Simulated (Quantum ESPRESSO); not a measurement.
## Variants of one calculation on In₂Ni₃Se₂ (R-3m, 7 atoms in the cell)

```
In2Ni3Se2
1.0
    2.71008     1.56467     4.71746
   -2.71008     1.56467     4.71746
    0.00000    -3.12934     4.71746
In Ni Se
2 3 2
Cartesian
  0.00000   0.00000   0.00000
  0.00000   0.00000   7.07619
  0.00000  -1.56467   2.35873
  1.35504   0.78233   2.35873
 -1.35504   0.78233   2.35873
  0.00000   0.00000   4.00215
  0.00000   0.00000  10.15022
```

Base run A: LDA (PZ), PSlibrary PAW (LDA) pseudopotentials (Quantum ESPRESSO 7.5), self-consistent single point.

Its settings: ecutwfc = 50 Ry; ecutrho = 300 Ry; occupations = smearing; smearing = cold; degauss = 0.0073499 Ry; K_POINTS = automatic 5 5 5 0 0 0; conv_thr = 1e-11 Ry.

The starting cell comes from a database of computed structures (which also holds hypothetical and non-ambient phases and stackings), without a prior relaxation at this level. Spin polarisation is off, so a magnetic state, if there is one, cannot be reached. In the base run, with a pressure of about -6 GPa the cell is away from its equilibrium volume at this level.

ΔF is the free energy per atom less that of run A. A dash stands where there is no value to compare (another energy zero or no entropy term, no result, no spin, no clean gap, or a mesh too coarse for one). Absolute energies have different zeros for different potentials, functionals, Hubbard and dispersion terms and are not compared across them.

```tsv
run	change	ΔF (meV/atom)	pressure (GPa)	largest force (eV/Å)	valence electrons
A	base	0.00	-6.28	0.176	68
B	ecutwfc: 50 Ry → 30 Ry; ecutrho: 300 Ry → 180 Ry	527.3	-42.88	0.165	68
C	smearing: cold → gauss; degauss: 0.0073499 Ry → 0.0147 Ry	-5.7	-6.23	0.123	68
D	degauss: 0.0073499 Ry → 0.0147 Ry	0.10	-6.30	0.155	68
E	ecutwfc: 50 Ry → 57 Ry; ecutrho: 300 Ry → 342 Ry	-18.5	-5.71	0.175	68
F	nbnd: default → 36	0.00	-6.28	0.176	68
G	ecutrho: 300 Ry → 400 Ry; pseudopotentials: {In: In.pz-dn-kjpaw_psl.1.0.0.UPF, Ni: Ni.pz-n-kjpaw_psl.1.0.0.UPF, Se: Se.pz-n-kjpaw_psl.1.0.0.UPF} → {In: in_lda_v1.4.uspp.F.UPF, Ni: ni_lda_v1.4.uspp.F.UPF, Se: se_lda_v1.uspp.F.UPF}	–	-5.83	0.302	92
H	mixing_beta: default → 0.2; mixing_mode: default → local-TF	0.00	-6.28	0.176	68
I	startingwfc: default → random	0.00	-6.28	0.176	68
```

Run E against A: The free energy goes down by 18.5 meV/atom, the pressure goes from -6.28 to -5.71 GPa and the largest force hardly changes (0.176 to 0.175 eV/Å).

Run D against A: The free energy hardly moves (within 1 meV/atom), the pressure moves little (-6.28 to -6.30 GPa) and the largest force goes from 0.176 to 0.155 eV/Å.

Run G against A: The pressure goes from -6.28 to -5.83 GPa and the largest force goes from 0.176 to 0.302 eV/Å.
